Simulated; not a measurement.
Ru vacancy + Ti on the Ru site in hcp Ru. Computed with PBE, PAW (plane waves to 420 eV).

Input:

Input:
```yaml
crystal:
  lattice:
    - [8.16420279, 0.0, 0.0]
    - [0.0, 9.42720936, 0.0]
    - [0.0, 0.0, 8.58608768]
  atoms:
    - { symbol: Ti, position: [0.0, 0.3333872, 0.375] }
    - { symbol: Ru, position: [0.1666666667, 0.0833872, 0.375] }
    - { symbol: Ru, position: [0.1666666667, 0.4166128, 0.125] }
    - { symbol: Ru, position: [0.0, 0.1666128, 0.625] }
    - { symbol: Ru, position: [0.0, 0.3333872, 0.875] }
    - { symbol: Ru, position: [0.1666666667, 0.0833872, 0.875] }
    - { symbol: Ru, position: [0.1666666667, 0.4166128, 0.625] }
    - { symbol: Ru, position: [0.0, 0.6666128, 0.125] }
    - { symbol: Ru, position: [0.0, 0.8333872, 0.375] }
    - { symbol: Ru, position: [0.1666666667, 0.5833872, 0.375] }
    - { symbol: Ru, position: [0.1666666667, 0.9166128, 0.125] }
    - { symbol: Ru, position: [0.0, 0.6666128, 0.625] }
    - { symbol: Ru, position: [0.0, 0.8333872, 0.875] }
    - { symbol: Ru, position: [0.1666666667, 0.5833872, 0.875] }
    - { symbol: Ru, position: [0.1666666667, 0.9166128, 0.625] }
    - { symbol: Ru, position: [0.3333333333, 0.1666128, 0.125] }
    - { symbol: Ru, position: [0.3333333333, 0.3333872, 0.375] }
    - { symbol: Ru, position: [0.5, 0.0833872, 0.375] }
    - { symbol: Ru, position: [0.5, 0.4166128, 0.125] }
    - { symbol: Ru, position: [0.3333333333, 0.1666128, 0.625] }
    - { symbol: Ru, position: [0.3333333333, 0.3333872, 0.875] }
    - { symbol: Ru, position: [0.5, 0.0833872, 0.875] }
    - { symbol: Ru, position: [0.5, 0.4166128, 0.625] }
    - { symbol: Ru, position: [0.3333333333, 0.6666128, 0.125] }
    - { symbol: Ru, position: [0.3333333333, 0.8333872, 0.375] }
    - { symbol: Ru, position: [0.5, 0.5833872, 0.375] }
    - { symbol: Ru, position: [0.5, 0.9166128, 0.125] }
    - { symbol: Ru, position: [0.3333333333, 0.6666128, 0.625] }
    - { symbol: Ru, position: [0.3333333333, 0.8333872, 0.875] }
    - { symbol: Ru, position: [0.5, 0.5833872, 0.875] }
    - { symbol: Ru, position: [0.5, 0.9166128, 0.625] }
    - { symbol: Ru, position: [0.6666666667, 0.1666128, 0.125] }
    - { symbol: Ru, position: [0.6666666667, 0.3333872, 0.375] }
    - { symbol: Ru, position: [0.8333333333, 0.0833872, 0.375] }
    - { symbol: Ru, position: [0.8333333333, 0.4166128, 0.125] }
    - { symbol: Ru, position: [0.6666666667, 0.1666128, 0.625] }
    - { symbol: Ru, position: [0.6666666667, 0.3333872, 0.875] }
    - { symbol: Ru, position: [0.8333333333, 0.0833872, 0.875] }
    - { symbol: Ru, position: [0.8333333333, 0.4166128, 0.625] }
    - { symbol: Ru, position: [0.6666666667, 0.6666128, 0.125] }
    - { symbol: Ru, position: [0.6666666667, 0.8333872, 0.375] }
    - { symbol: Ru, position: [0.8333333333, 0.5833872, 0.375] }
    - { symbol: Ru, position: [0.8333333333, 0.9166128, 0.125] }
    - { symbol: Ru, position: [0.6666666667, 0.6666128, 0.625] }
    - { symbol: Ru, position: [0.6666666667, 0.8333872, 0.875] }
    - { symbol: Ru, position: [0.8333333333, 0.5833872, 0.875] }
    - { symbol: Ru, position: [0.8333333333, 0.9166128, 0.625] }
  host:
    repeats: [3, 2, 2]
    atoms:
      - { symbol: Ru, position: [0.0, 0.3332256, 0.25] }
      - { symbol: Ru, position: [0.0, 0.6667744, 0.75] }
      - { symbol: Ru, position: [0.5, 0.1667744, 0.75] }
      - { symbol: Ru, position: [0.5, 0.8332256, 0.25] }
basis:
  ecutwfc: 420
  ecutrho_ratio: 4
  xc_grid: 2
kpoints:
  mp_grid: { grid: [4, 4, 4], shift: [0.5, 0.5, 0.5] }
hamiltonian:
  xc: pbe
  dispersion: none
  pseudopotentials: { kind: paw }
scf:
  n_extra_bands: 84
  occupations: { method: fermi_dirac, width: 0.05 }
relax:
  f_tol: 0.02
  max_steps: 90
checkpoint:
  write: qp0m0.run
  write_every: 1000
output:
  forces: true
```

Output (later SCF tables left out, long numbers rounded):

```
Relaxation: its limit of steps is 90 (relax.max_steps)
WARN dft: RAYON_NUM_THREADS=8 ignored (pool sized by the plan → 8); use --threads N
Pseudopotentials: kind: paw
Pseudopotential: Ti, paw, valence charge 12
Pseudopotential: Ru, paw, valence charge 16
Functional definition: PBE
Crystal: 47 atoms, lattice volume = 660.834 Å³
Basis set: ecut = 420 eV, 12969 PW (Γ), exchange–correlation on 120×128×120 points (8 copies of the dense FFT grid, shifted against one another)
Bands: 458, of which v1, the nominal top of the filled ones, is band 374 counted from 1 (373 counted from 0)
Symmetry: 2 space group operations
Space group: Pm (ITA 6), of the structure as read, at distance tolerance 8.7e-5 Å
k-points: 16 of 64 (time reversal used)
Initial density: superposition of atomic densities (neutral atoms: chi_scale 0, normalization atom), corrected by the library's trained network
Initial wavefunctions: pseudopotential atomic-orbital guess
Eigensolver: davidson
Functional: x = pbe(κ = 0.804, μ = 0.219515), c = pbe(β = 0.066725)
SCF iter   1: F=—  HF=-272917.545607 eV  |F-HF|=—  |Δ(HF+E_count)|=         —  Δρ=8.65e-3  dr2=5.46e-1  ethr=1.77e-3  ⟨swp⟩=5.0  Hψ=21020  notcnv=0  defer=219
all-band conjugate gradients solve this SCF's bands
preconditioner: auto → Kerker (q_TF=auto, 2.785 Å⁻¹)
SCF iter   2: F=—  HF=-272917.591066 eV  |F-HF|=—  |Δ(HF+E_count)|=   4.55e-2  Δρ=4.75e-3  dr2=1.75e-1  ethr=7.30e-5  ⟨swp⟩=2.0  Hψ=10097  notcnv=0  defer=389
SCF iter   3: F=—  HF=-272917.605790 eV  |F-HF|=—  |Δ(HF+E_count)|=   1.47e-2  Δρ=5.48e-4  dr2=4.59e-3  ethr=2.34e-5  ⟨swp⟩=1.3  Hψ=6893  notcnv=0  defer=389
SCF iter   4: F=—  HF=-272917.604827 eV  |F-HF|=—  |Δ(HF+E_count)|=   9.64e-4  Δρ=1.39e-4  dr2=5.02e-4  ethr=6.13e-7  ⟨swp⟩=2.0  Hψ=12903  notcnv=0  defer=389
SCF iter   5: F=—  HF=-272917.604797 eV  |F-HF|=—  |Δ(HF+E_count)|=   2.91e-5  Δρ=5.31e-5  dr2=4.34e-5  ethr=6.72e-8  ⟨swp⟩=1.8  Hψ=6983  notcnv=0  defer=389
SCF iter   6: F=-272917.604794 eV  HF=-272917.604796 eV  |F-HF|=1.74e-6  |Δ(HF+E_count)|=   1.80e-6  Δρ=1.51e-5  dr2=2.73e-6  ethr=1.34e-9  ⟨swp⟩=4.0  Hψ=22384  notcnv=0
SCF 1 converged in 6 iterations: F = -272917.604794 eV  dr2 = 2.73e-6
relax step   1: F+E_penalty+E_count = -272917.60479394 eV  Δ(F+E_penalty+E_count) = +0.000e0 eV  max|allowed force component| = 5.130e-1 eV/Å  Δτ_max = 0.0000 Å  (6 SCF iters, dr2 threshold 1.00e-5 eV, accepted)
relax step   2: F+E_penalty+E_count = -272917.70412437 eV  Δ(F+E_penalty+E_count) = -9.933e-2 eV  max|allowed force component| = 2.724e-1 eV/Å  Δτ_max = 0.0661 Å  (6 SCF iters, dr2 threshold 1.64e-5 eV, accepted)
relax step   3: F+E_penalty+E_count = -272917.72696802 eV  Δ(F+E_penalty+E_count) = -2.284e-2 eV  max|allowed force component| = 6.394e-2 eV/Å  Δτ_max = 0.0273 Å  (6 SCF iters, dr2 threshold 4.64e-6 eV, accepted)
relax step   4: F+E_penalty+E_count = -272917.72760515 eV  Δ(F+E_penalty+E_count) = -6.371e-4 eV  max|allowed force component| = 6.389e-2 eV/Å  Δτ_max = 0.0150 Å  (6 SCF iters, accepted)
relax step   5: F+E_penalty+E_count = -272917.72901964 eV  Δ(F+E_penalty+E_count) = -1.414e-3 eV  max|allowed force component| = 6.231e-3 eV/Å  Δτ_max = 0.0071 Å  (6 SCF iters, accepted)
the relaxation is at rest under the 2 symmetry operations that the run kept from its start: a minimum is not shown …
SCF converged after 6 iterations
Free energy (F): -272917.729020 eV
Harris-Foulkes:  -272917.729020 eV  (|F-HF|=2.03e-8)
Internal energy: -272917.352154 eV  (E = F + TS)
E sigma→0 (E₀):  -272917.540587 eV
Entropy (-TS):   -0.376866 eV (-8.018 meV/atom)
Fermi energy:    22.399395 eV
--- Per-component energies (eV) ---
  E_band       = -3247.387645
  E_kinetic    = 23905.301780
  E_local      = -62233.440084  (includes V_loc(G=0)·N_el)
  E_nonlocal   = 15784.862540
  E_hartree    = 20388.988652
  E_xc         = -8856.393935
  E_vxc        = -11117.798886  (∫ρ·V_xc dr)
  E_paw        = -160238.886402  (= ΣΔE_a)
  E_vpaw       = -10364.296778  (= ΣTr[D̂ρ^β])
  E_aug_tail   = -0.008569  (compensation charges beyond the density's cutoff)
  E_ewald      = -101667.776136
  E_smearing   = -0.376866  (= −TS)
  E_closure    = 0.000000  (closes the sum)
  Σ components = -272917.729020   (vs F -272917.729020, Δ=0.00e0)
  [band-id]    e_kinetic+e_local+e_nonlocal+2·e_hartree+e_vxc+e_vpaw+e_augmentation_tail = -3247.402692   (vs E_band -3247.387645, Δ=-1.50e-2)
--- Forces (eV/Å), atoms counted from 1 ---
  atom   1  Ti     0.00000000     0.00298095     0.00085040
  atom   2  Ru     0.00326546    -0.00227958    -0.00106860
  atom   3  Ru    -0.00023722     0.00134116     0.00215079
  atom   4  Ru     0.00000000     0.00623075     0.00319405
  atom   5  Ru     0.00000000    -0.00210294    -0.00300322
  atom   6  Ru    -0.00311411    -0.00016143    -0.00194567
  atom   7  Ru    -0.00377279    -0.00304247    -0.00073388
  atom   8  Ru     0.00000000    -0.00209965     0.00443856
  atom   9  Ru     0.00000000     0.00188324    -0.00129465
  atom  10  Ru    -0.00211638    -0.00185300    -0.00122556
  atom  11  Ru     0.00001622     0.00015570    -0.00235858
  atom  12  Ru     0.00000000    -0.00059309     0.00264472
  atom  13  Ru     0.00000000     0.00293409     0.00122281
  atom  14  Ru    -0.00323567    -0.00016425    -0.00406692
  atom  15  Ru    -0.00167649    -0.00112679     0.00296693
  atom  16  Ru     0.00125328     0.00228412     0.00226248
  atom  17  Ru     0.00325380     0.00258321     0.00430062
  atom  18  Ru     0.00000000     0.00365183     0.00107135
  atom  19  Ru     0.00000000    -0.00411232    -0.00182625
  atom  20  Ru    -0.00153891     0.00342576     0.00357411
  atom  21  Ru    -0.00354024     0.00128884    -0.00476559
  atom  22  Ru     0.00000000     0.00180710    -0.00293706
  atom  23  Ru     0.00000000    -0.00260211    -0.00249791
  atom  24  Ru    -0.00048835     0.00099597    -0.00110403
  atom  25  Ru    -0.00147024    -0.00603783     0.00506671
  atom  26  Ru     0.00000000     0.00256138    -0.00031048
  atom  27  Ru     0.00000000     0.00017074    -0.00325529
  atom  28  Ru    -0.00141924    -0.00056836    -0.00184294
  atom  29  Ru    -0.00105977    -0.00105088     0.00029743
  atom  30  Ru     0.00000000    -0.00042124     0.00125598
  atom  31  Ru     0.00000000    -0.00189759    -0.00261109
  atom  32  Ru    -0.00125328     0.00228412     0.00226248
  atom  33  Ru    -0.00325380     0.00258321     0.00430062
  atom  34  Ru    -0.00326546    -0.00227958    -0.00106860
  atom  35  Ru     0.00023722     0.00134116     0.00215079
  atom  36  Ru     0.00153891     0.00342576     0.00357411
  atom  37  Ru     0.00354024     0.00128884    -0.00476559
  atom  38  Ru     0.00311411    -0.00016143    -0.00194567
  atom  39  Ru     0.00377279    -0.00304247    -0.00073388
  atom  40  Ru     0.00048835     0.00099597    -0.00110403
  atom  41  Ru     0.00147024    -0.00603783     0.00506671
  atom  42  Ru     0.00211638    -0.00185300    -0.00122556
  atom  43  Ru    -0.00001622     0.00015570    -0.00235858
  atom  44  Ru     0.00141924    -0.00056836    -0.00184294
  atom  45  Ru     0.00105977    -0.00105088     0.00029743
  atom  46  Ru     0.00323567    -0.00016425    -0.00406692
  atom  47  Ru     0.00167649    -0.00112679     0.00296693
  max |Σ_I F_I| component: 4.35e-5 eV/Å
--- Band table ---
  band table: none
--- Relaxed structure (5 steps of the walk, 5 accepted, 0 SCFs on fresh bases) ---
  F+E_penalty+E_count = -272917.72901964 eV   max|allowed force component| = 6.231e-3 eV/Å
  atoms:
    - { symbol: Ti, position: [1.40623e-19, 0.327058, 0.363606] }
    - { symbol: Ru, position: [0.164783, 0.083414, 0.376144] }
    - { symbol: Ru, position: [0.167411, 0.417098, 0.121584] }
    - { symbol: Ru, position: [1.40623e-19, 0.166478, 0.628973] }
    - { symbol: Ru, position: [1.40623e-19, 0.330846, 0.874169] }
    - { symbol: Ru, position: [0.163539, 0.085434, 0.877978] }
    - { symbol: Ru, position: [0.165026, 0.416060, 0.625975] }
    - { symbol: Ru, position: [1.40623e-19, 0.665107, 0.124786] }
    - { symbol: Ru, position: [1.40623e-19, 0.835007, 0.376009] }
    - { symbol: Ru, position: [0.165633, 0.584112, 0.375911] }
    - { symbol: Ru, position: [0.165814, 0.917703, 0.124803] }
    - { symbol: Ru, position: [1.40623e-19, 0.666194, 0.625069] }
    - { symbol: Ru, position: [1.40623e-19, 0.834894, 0.874767] }
    - { symbol: Ru, position: [0.165828, 0.584896, 0.873867] }
    - { symbol: Ru, position: [0.167219, 0.918107, 0.626146] }
    - { symbol: Ru, position: [0.335276, 0.166617, 0.125206] }
    - { symbol: Ru, position: [0.335017, 0.332665, 0.375665] }
    - { symbol: Ru, position: [0.5, 0.082093, 0.375714] }
    - { symbol: Ru, position: [0.5, 0.417024, 0.124840] }
    - { symbol: Ru, position: [0.331474, 0.166372, 0.624278] }
    - { symbol: Ru, position: [0.332871, 0.332099, 0.875272] }
    - { symbol: Ru, position: [0.5, 0.083353, 0.874425] }
    - { symbol: Ru, position: [0.5, 0.416076, 0.625979] }
    - { symbol: Ru, position: [0.329964, 0.667168, 0.125158] }
    - { symbol: Ru, position: [0.332543, 0.832670, 0.374412] }
    - { symbol: Ru, position: [0.5, 0.583791, 0.375508] }
    - { symbol: Ru, position: [0.5, 0.916603, 0.125253] }
    - { symbol: Ru, position: [0.333296, 0.666666, 0.625041] }
    - { symbol: Ru, position: [0.333799, 0.833008, 0.875296] }
    - { symbol: Ru, position: [0.5, 0.583996, 0.874602] }
    - { symbol: Ru, position: [0.5, 0.916690, 0.625823] }
    - { symbol: Ru, position: [0.664724, 0.166617, 0.125206] }
    - { symbol: Ru, position: [0.664983, 0.332665, 0.375665] }
    - { symbol: Ru, position: [0.835217, 0.083414, 0.376144] }
    - { symbol: Ru, position: [0.832589, 0.417098, 0.121584] }
    - { symbol: Ru, position: [0.668526, 0.166372, 0.624278] }
    - { symbol: Ru, position: [0.667129, 0.332099, 0.875272] }
    - { symbol: Ru, position: [0.836461, 0.085434, 0.877978] }
    - { symbol: Ru, position: [0.834974, 0.416060, 0.625975] }
    - { symbol: Ru, position: [0.670036, 0.667168, 0.125158] }
    - { symbol: Ru, position: [0.667457, 0.832670, 0.374412] }
    - { symbol: Ru, position: [0.834367, 0.584112, 0.375911] }
    - { symbol: Ru, position: [0.834186, 0.917703, 0.124803] }
    - { symbol: Ru, position: [0.666704, 0.666666, 0.625041] }
    - { symbol: Ru, position: [0.666201, 0.833008, 0.875296] }
    - { symbol: Ru, position: [0.834172, 0.584896, 0.873867] }
    - { symbol: Ru, position: [0.832781, 0.918107, 0.626146] }
```
